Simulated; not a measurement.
## A computed series for TiC: response to strain

Base system: TiC in the rock salt structure (space group Fm-3m, No. 225; a = 4.333 Å; relaxed with 0.1 eV smearing). Axes: x, y, z lie along the cube axes.

Strains are applied to the cell and any free atomic positions relax; under biaxial strain the out-of-plane vector relaxes too; under stress the whole cell relaxes.

Method: PBE, PAW, 420 eV (without spin-orbit coupling).

Notes on the quantities. pressure: mean of the normal stresses, compression positive; energy relative to the base: free energy F.

```csv
change,volume per atom,pressure,space group,energy relative to the base
base,10.17 Å³,0.0 GPa,Fm-3m (No. 225),0 meV/atom
"biaxial strain +4.00 %, plane normal [001], relaxed out of plane",10.81 Å³,-12.2 GPa,I4/mmm (No. 139),+51 meV/atom
"biaxial strain +4.44 %, plane normal [111], relaxed out of plane",10.81 Å³,-13.4 GPa,R-3m (No. 166),+61 meV/atom
isotropic strain −0.80 %,9.93 Å³,6.3 GPa,Fm-3m (No. 225),+4.7 meV/atom
uniaxial strain ε_xx = −4.88 %,9.67 Å³,15.2 GPa,I4/mmm (No. 139),+46 meV/atom
uniaxial strain ε_xx = +0.97 %,10.27 Å³,-2.3 GPa,I4/mmm (No. 139),+1.5 meV/atom
uniaxial strain ε_yy = +4.69 %,10.65 Å³,-9.6 GPa,I4/mmm (No. 139),+30 meV/atom
uniaxial strain ε_zz = −2.78 %,9.89 Å³,7.9 GPa,I4/mmm (No. 139),+14 meV/atom
"uniaxial stress, 8 GPa tension along x",10.29 Å³,–,I4/mmm (No. 139),+5.0 meV/atom
```

Beyond what the load breaks, stability against distortions was not tested. The final runs are not spin-polarised.
